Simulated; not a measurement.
Band structure of the (100) slab of Au (cut from a parent of space group no. 225; 4 atoms in the cell).

```
Au
1.0
    2.96901     0.00000     0.00000
   -2.96901     2.96901     0.00000
    0.00000     0.00000    22.25690
Au
4
Direct
  0.00000   0.00000   0.45315
  0.00000   0.50000   0.35944
  0.00000   0.00000   0.64056
  0.00000   0.50000   0.54685
```

Level of theory: PBE, PAW files (plane waves).

Settings: basis.ecutwfc = 420 eV; kpoints.mp_grid.grid = 10 10 1; hamiltonian.xc = pbe; hamiltonian.pseudopotentials = {kind: paw} (the program's default PAW files); scf.occupations.method = gaussian; scf.occupations.width = 0.136 eV; kpoints.band_path.path = [[0.5, 0.0, 0.0], [0.0, 0.0, 0.0], [0.0, 0.5, 0.0], [0.5, 0.0, 0.0]]; kpoints.band_path.npoints = 8.

The starting cell comes from a database of computed structures (which also holds hypothetical and non-ambient phases and stackings), without a prior relaxation at this level. The slab is cut from that crystal, and its faces are unrelaxed. Its lattice was rescaled in the plane by a random factor within 2.5 % of one. Spin-orbit coupling is off.

Levels in eV from the Fermi level, bands 35 to 42:
| point | 35 | 36 | 37 | 38 | 39 | 40 | 41 | 42 |
|---|---|---|---|---|---|---|---|---|
| M | -1.26 | -1.26 | 2.23 | 2.23 | 4.45 | 4.45 | 4.61 | 4.61 |
| Γ | -2.34 | -1.98 | -1.87 | -1.76 | -1.76 | -0.33 | 1.53 | 4.84 |
| X | -1.96 | -1.96 | -0.25 | -0.25 | 0.18 | 0.18 | 2.23 | 2.23 |

Bands cross the Fermi level along this path, so the cell is metallic at this level.

Keys are those of the program.
